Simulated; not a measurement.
Structure of molten IGZO (In10Ga10Zn5O35) (periodic cell): The frame is taken from the liquid, at a set temperature of 2300 K (mean kinetic temperature of the stretch 2419 K), run with the CHGNet potential and a short-range wall. O atoms were pushed apart under 1.9 Å during the dynamics, to hinder bonds among them. The volume is set by the preparation, not predicted. It is a model cell: composition and starting density were chosen by hand, and all elements were melted together. Levels lie close to the Fermi energy in this frame, and no moments were tried. The stretch lasted under a few ps.

```xyz
60
Lattice="9.0698 0.0000 0.0000 0.0000 9.0698 0.0000 0.0000 0.0000 9.0698" Properties=species:S:1:pos:R:3 pbc="T T T"
In     6.1885     3.1930     0.1215
In     5.0732     2.6821     6.1507
In     5.0096     8.5565     5.6888
In     3.9655     0.8082     8.3964
In     7.7347     5.6834     8.6427
In     4.6247     6.4435     8.2287
In     8.4519     4.2763     5.2710
In     4.5483     6.4792     1.9066
In     7.7294     3.9775     2.6937
In     7.3076     0.2488     0.5815
Ga     6.0101     5.6991     5.4086
Ga     8.1399     0.8100     4.0066
Ga     8.6505     6.5773     3.0054
Ga     1.1551     1.5196     6.6346
Ga     1.9276     4.1676     7.2894
Ga     5.1588     0.9669     2.8899
Ga     1.4518     7.6653     8.0689
Ga     1.2770     7.7324     5.0772
Ga     0.7354     2.4601     0.8875
Ga     7.9710     8.5416     6.7272
Zn     4.3978     3.5093     2.8428
Zn     2.5516     2.2786     4.5827
Zn     2.6251     5.6979     4.9169
Zn     2.2435     8.8352     2.6518
Zn     1.7357     5.4640     1.5587
O      3.1315     2.2534     7.2669
O      8.5725     8.0602     8.5376
O      4.6837     6.4744     5.4999
O      4.1520     1.1281     4.8295
O      2.0695     0.1362     0.6444
O      7.3072     0.8574     5.8153
O      2.9514     5.0828     2.7832
O      9.0002     5.7870     1.2402
O      3.3681     3.9502     5.1375
O      1.7660     6.0968     6.7218
O      0.7476     5.0948     4.0168
O      7.8719     3.7856     0.4972
O      4.7050     4.3212     8.1522
O      6.2797     7.1965     0.9687
O      8.9709     1.6184     8.4906
O      6.0600     7.3483     7.1719
O      0.5544     3.2257     6.5322
O      8.5946     7.5689     4.8457
O      5.5742     4.5123     1.9148
O      8.3641     8.4798     2.6324
O      3.0229     6.5156     0.5779
O      5.3481     8.1498     3.4484
O      6.9488     5.7515     3.7457
O      0.5533     3.0825     2.3894
O      2.4913     7.5210     3.9316
O      6.2915     1.5386     8.0538
O      0.6937     1.2589     4.7633
O      1.6050     4.0030     0.0594
O      3.3515     1.6391     2.8541
O      0.7784     8.9777     6.8286
O      5.0045     0.1908     0.9577
O      7.7247     5.5780     6.6834
O      7.0018     1.8027     2.8408
O      6.3737     3.8319     5.5314
O      3.5286     8.2223     7.2305
```

Calculation: PBE, scalar-relativistic without spin-orbit coupling (plane waves to 420 eV, PAW). Sampling: the zone centre alone; Fermi-Dirac width 0.1 eV; no spin polarisation. One k-point is coarse where levels lie close to the Fermi energy, as here: forces can move by some tenths of an eV/Å on a denser mesh.

Question: What static pressure (without the ions' kinetic part) does the frame have on this sampling and cutoff?

Answer: 8.36 GPa

Question: Give the DFT forces beside those of the CHGNet potential, and the mean absolute difference of the components.

Answer: 
```csv
atom,Fx,Fy,Fz,Fx CHGNet,Fy CHGNet,Fz CHGNet
In1,-6.14,-0.66,-1.10,-5.46,-0.17,-0.82
In2,-3.49,-2.12,1.92,-3.53,-1.79,1.71
In3,0.38,-1.31,-0.98,0.59,-0.98,-1.04
In4,-0.53,-0.68,2.38,-0.59,-0.65,2.60
In5,0.25,2.47,1.58,0.10,2.23,1.65
In6,-1.09,-0.19,-1.04,-0.88,-0.24,-0.75
In7,0.21,0.23,1.51,0.27,0.29,0.84
In8,1.64,0.75,3.94,1.42,0.64,3.75
In9,-0.59,-0.41,-2.00,-0.68,-0.28,-1.66
In10,-0.20,-1.24,1.01,-0.21,-1.00,0.50
Ga11,9.54,-4.94,-0.09,8.41,-4.03,-0.03
Ga12,-0.22,-1.76,-0.13,-0.29,-1.36,-0.10
Ga13,-1.42,1.63,0.64,-1.44,1.14,0.54
Ga14,0.29,3.89,1.00,-0.08,3.40,1.40
Ga15,1.32,0.54,1.86,0.99,0.65,1.96
Ga16,-0.51,-2.84,-0.43,-0.79,-3.02,-0.49
Ga17,1.39,0.83,1.84,1.47,1.06,1.88
Ga18,-2.90,1.51,3.47,-2.18,1.17,2.59
Ga19,0.61,-1.23,-6.24,0.42,-1.23,-5.68
Ga20,-0.77,-1.99,0.61,-0.38,-1.58,0.82
Zn21,-3.01,0.18,0.56,-3.10,-0.02,0.85
Zn22,-1.07,0.23,-1.26,-1.19,0.20,-1.24
Zn23,1.33,-1.22,-1.54,1.05,-0.65,-1.65
Zn24,0.12,1.42,-2.70,0.31,1.21,-2.73
Zn25,-1.06,-1.54,-1.50,-0.87,-1.52,-1.44
O26,-1.97,0.40,-1.09,-1.77,0.22,-1.05
O27,-0.33,-2.40,-0.92,-0.57,-2.66,-0.88
O28,-10.24,3.52,-0.22,-9.48,2.77,-0.31
O29,2.14,0.50,2.18,2.20,0.23,2.62
O30,-0.18,-0.14,-0.09,-0.10,-0.10,0.00
O31,-1.18,0.04,-1.93,-1.33,-0.22,-1.99
O32,3.24,-0.23,1.30,3.25,-0.24,1.40
O33,-0.31,1.66,2.25,-0.37,1.87,2.27
O34,0.24,-1.27,0.67,0.41,-1.50,0.90
O35,-0.30,0.37,0.97,-0.56,0.36,0.67
O36,-0.87,1.66,-0.43,-0.97,1.72,-0.16
O37,3.62,1.09,1.01,2.99,1.18,0.81
O38,0.70,0.12,-0.69,0.66,0.07,-0.63
O39,0.60,-1.73,-1.74,0.65,-1.72,-1.95
O40,0.52,-0.06,1.51,0.68,-0.33,1.55
O41,2.75,2.60,-0.44,2.71,2.50,-0.43
O42,0.47,0.51,0.13,0.77,0.57,0.09
O43,-0.19,0.19,1.65,0.10,0.32,1.67
O44,1.18,-1.05,-0.65,1.34,-0.67,-1.04
O45,0.41,1.15,-1.05,0.34,0.96,-0.89
O46,-0.54,1.30,-2.08,-0.19,1.35,-2.28
O47,-0.44,1.33,0.07,-0.49,1.47,0.20
O48,1.57,-0.53,-0.63,1.92,-0.62,-0.57
O49,-0.70,0.59,4.96,-0.77,0.26,4.45
O50,1.87,0.23,-1.33,1.28,0.35,-0.93
O51,-1.69,-0.66,-0.51,-1.83,-0.95,-0.67
O52,2.11,0.45,-1.01,2.16,0.53,-1.04
O53,0.60,-0.26,-0.86,0.94,-0.26,-1.32
O54,-0.03,1.37,-2.25,0.29,1.64,-2.42
O55,1.68,-5.63,-1.12,1.38,-5.18,-1.29
O56,0.86,1.40,1.54,1.00,1.25,1.53
O57,0.03,0.27,-0.97,0.06,0.13,-0.83
O58,-1.14,0.29,-0.05,-1.08,0.04,0.43
O59,2.55,1.69,-2.20,2.30,1.50,-1.92
O60,-1.11,-0.34,0.71,-1.27,-0.33,0.54
```
(forces in eV/Å)
Mean absolute difference 0.211 eV/Å against an r.m.s. DFT component of 1.98 eV/Å.
